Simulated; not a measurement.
Start from BeSe in the zinc blende structure (space group F-43m, No. 216; a = 5.129 Å).

Perturbation: full substitution Se → Te, then cell and atoms are relaxed.

Levels (PAW): PBEsol (420 eV, no spin-orbit coupling); r2SCAN (500 eV, without spin-orbit coupling); HSE06 (420 eV, no SOC).

At the geometry relaxed with PBEsol, these levels gave the following band gaps, in shuffled order: (a) 2.62 eV, (b) 1.84 eV, (c) 2.31 eV.

Task: Match each gap to its level.

Result: (a) HSE06; (b) PBEsol; (c) r2SCAN.

Single points use the geometry relaxed with PBEsol. HSE06 gaps are upper bounds (no full band path). Spin-orbit coupling, missing from the scalar runs, can matter with Te. Stability against distortions was not tested.
